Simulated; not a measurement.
Base system: PtS$_{2}$ in the CdI2 type structure (space group P-3m1, No. 164; layered).

```yaml
crystal:
  lattice:
    - [3.55931, 0.00000, 0.00000]
    - [-1.77966, 3.08245, 0.00000]
    - [0.00000, 0.00000, 4.38472]
  atoms:
    - { symbol: Pt, position: [0.00000, 0.00000, 0.00000] }
    - { symbol: S, position: [0.66667, 0.33333, 0.27118] }
    - { symbol: S, position: [0.33333, 0.66667, 0.72882] }
```

The other end (x = 1) is TeS2 in the CdI2 type structure (space group P-3m1, No. 164; a hypothetical phase, not in the database extracts checked; layered): 22.09 Å³/atom, gap zero; this end may not be an ambient phase.

Computed with PBEsol-D3(BJ), PAW, 420 eV (without spin-orbit coupling). At this level the layers of PtS2 relax much too close together (c = 4.38 Å): this closes the gap that real, semiconducting PtS2 has, and makes the PtS2 end of the volume interpolation too small.

Te replaces a fraction x of Pt; each row is one arrangement (x, atoms in the cell, starting space group or random), fully relaxed.

One change was made to it. Results:

| quantity | base | after |
|---|---|---|
| band gap | zero | 0.49 eV |
| deviation of the volume from the linear (Vegard-type) interpolation | – | -2.3 % |

Name the change that was made.
(A) x(Te) = 0.667, 9 atoms, C2/m
(B) x(Te) = 0.25, 12 atoms, P2/m
(C) x(Te) = 0.667, 9 atoms, R-3

A, x(Te) = 0.667, 9 atoms, C2/m. For comparison, the deviation of the volume from the linear in the other runs: x(Te) = 0.667, 9 atoms, R-3 gives +5.5 %; x(Te) = 0.25, 12 atoms, P2/m gives +1.9 %.

These are small ordered cells, not random alloys; other orderings at the same x differ. With Pt and Te present, leaving out spin-orbit coupling can change the band edges. Whether these cells are dynamically stable was not tested. All final runs are without spin polarisation. A zero or small gap of PtS2, TeS2 and Pt3TeS8 can be the functional's error rather than a property of the material.
